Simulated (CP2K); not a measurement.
# Convergence study of shifted k-point meshes for InP (R3m, 2 atoms in the cell)

```
CELL_PARAMETERS angstrom
      4.13826     0.00000     0.00000
      2.06913     3.58384     0.00000
      2.06913     1.19461     3.37888
ATOMIC_POSITIONS crystal
  In 0.00493 0.00493 0.00493
  P  0.25000 0.25000 0.25000
```

Computed with LDA (Pade form), GPW, DZVP-MOLOPT-SR-GTH basis, GTH-PADE potentials (GTH_POTENTIALS) run with CP2K.

Base settings: CUTOFF = 500 Ry; REL_CUTOFF = 40 Ry; SMEAR/METHOD = FERMI_DIRAC; ELECTRONIC_TEMPERATURE = 232.09 K; KPOINTS/SCHEME = MONKHORST-PACK 3 3 3; XC_FUNCTIONAL = PADE; In/BASIS_SET = DZVP-MOLOPT-SR-GTH; In/POTENTIAL = GTH-PADE-q13; P/BASIS_SET = DZVP-MOLOPT-SR-GTH; P/POTENTIAL = GTH-PADE-q5.

Shifted meshes do not hold Γ, so a gap read on them misses any band edge there.

Only quantities that move along the ladder and can be compared are tabulated.

The starting cell has typed, rounded lattice constants, without a prior relaxation at this level. Its lattice was rescaled by up to half a per cent. One atom was moved a little off its site on purpose. Values carry the incompleteness of an atom-centred basis.

Steps (KPOINTS/SCHEME): MONKHORST-PACK 2 2 2; MACDONALD 3 3 3 0.1666666667 0.1666666667 0.1666666667; MONKHORST-PACK 4 4 4; MACDONALD 5 5 5 0.1 0.1 0.1; MONKHORST-PACK 6 6 6; MACDONALD 7 7 7 0.07142857143 0.07142857143 0.07142857143; MONKHORST-PACK 8 8 8; MACDONALD 9 9 9 0.05555555556 0.05555555556 0.05555555556; MONKHORST-PACK 10 10 10; MACDONALD 11 11 11 0.04545454545 0.04545454545 0.04545454545; MACDONALD 13 13 13 0.03846153846 0.03846153846 0.03846153846; MONKHORST-PACK 14 14 14; MACDONALD 15 15 15 0.03333333333 0.03333333333 0.03333333333; MACDONALD 17 17 17 0.02941176471 0.02941176471 0.02941176471.

What is the coarsest KPOINTS/SCHEME that holds the pressure within 0.1 GPa of the last step, with all finer ones?

MACDONALD 3 3 3 0.1666666667 0.1666666667 0.1666666667; the step before is off by 0.15 GPa.

What is the coarsest KPOINTS/SCHEME that holds the free energy within 2 meV/atom of the last step, with all finer ones?

MONKHORST-PACK 4 4 4; the step before is off by 4.4 meV/atom.

```tsv
KPOINTS/SCHEME	free energy less the last step's (meV/atom)	pressure (GPa)	largest difference of a force vector from the last step's (eV/Å)	gap on the mesh (eV)
MONKHORST-PACK 2 2 2	50.68	-0.20	0.652	2.110
MACDONALD 3 3 3 0.1666666667 0.1666666667 0.1666666667	4.37	-0.37	0.127	1.646
MONKHORST-PACK 4 4 4	0.55	-0.37	0.027	1.630
MACDONALD 5 5 5 0.1 0.1 0.1	0.16	-0.36	0.003	1.410
MONKHORST-PACK 6 6 6	0.10	-0.35	0.002	1.235
MACDONALD 7 7 7 0.07142857143 0.07142857143 0.07142857143	0.07	-0.35	0.003	1.102
MONKHORST-PACK 8 8 8	0.05	-0.35	0.002	0.999
MACDONALD 9 9 9 0.05555555556 0.05555555556 0.05555555556	0.03	-0.35	0.002	0.918
MONKHORST-PACK 10 10 10	0.02	-0.35	0.001	0.853
MACDONALD 11 11 11 0.04545454545 0.04545454545 0.04545454545	0.02	-0.35	0.001	0.800
MACDONALD 13 13 13 0.03846153846 0.03846153846 0.03846153846	0.01	-0.35	0.000	0.719
MONKHORST-PACK 14 14 14	0.00	-0.35	0.000	0.688
MACDONALD 15 15 15 0.03333333333 0.03333333333 0.03333333333	0.00	-0.35	0.000	0.662
MACDONALD 17 17 17 0.02941176471 0.02941176471 0.02941176471	0.00	-0.35	0.000	0.619
```
